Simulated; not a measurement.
```
CELL_PARAMETERS angstrom
     -0.00435     6.03299     6.04228
      6.03451    -0.00435     6.04228
      6.03016     6.02864     0.00000
ATOMIC_POSITIONS crystal
  Mg 0.99953 0.99953 0.00047
  Zn 0.00082 0.00082 0.49918
  Cd 0.00107 0.49875 0.00059
  Mg 0.00080 0.49922 0.49850
  Mg 0.49922 0.00080 0.00148
  Cd 0.49875 0.00107 0.49959
  Mg 0.49897 0.49897 0.00103
  Cd 0.49969 0.49969 0.50031
  Se 0.12451 0.11380 0.13706
  Se 0.11380 0.12451 0.62464
  Se 0.12821 0.62803 0.12744
  Se 0.11634 0.64004 0.61620
  Se 0.62803 0.12821 0.11632
  Se 0.64004 0.11634 0.62741
  Se 0.61921 0.63100 0.11878
  Se 0.63100 0.61921 0.63101
```

The mixing enthalpy is taken against the end members in the zinc blende type (which need not be the stable form of CdSe and MgSe), relaxed in the same cell and mesh.

The numbers are results of PBE (plane waves to 420 eV, PAW), not measurements. Spin–orbit coupling is left out; PBE gaps are too small against experiment. Its k-point mesh 4×4×4, Fermi–Dirac width 0.01 eV.

**Question.** Give the composition and order of this alloy cell, and its volume, bond lengths, mixing enthalpy and gap.

**Answer.** A 16-atom cell of (Zn,Cd,Mg)Se started in the zinc blende structure, site fractions Zn 0.125, Cd 0.375, Mg 0.500, short-range order -0.19 among the nearest mixed sites (0 is random, a negative value favours unlike neighbours), space group C2 at the end.
volume per atom: 27.50 Å³
Mg–Se bonds (within 1.22 times the sum of covalent radii): 2.596 Å on average, from 2.579 to 2.620 (16)
Cd–Se bonds (within 1.22 times the sum of covalent radii): 2.672 Å on average, from 2.659 to 2.685 (12)
Se–Zn bonds (within 1.22 times the sum of covalent radii): 2.520 Å on average, from 2.517 to 2.524 (4)
mixing enthalpy per site of the mixed sublattice: 16 meV
departure of the mean lattice parameter from Vegard's line: under 0.15 %, inside the noise of the relaxations
PBE gap over the mesh and listed points off it: 1.39 eV
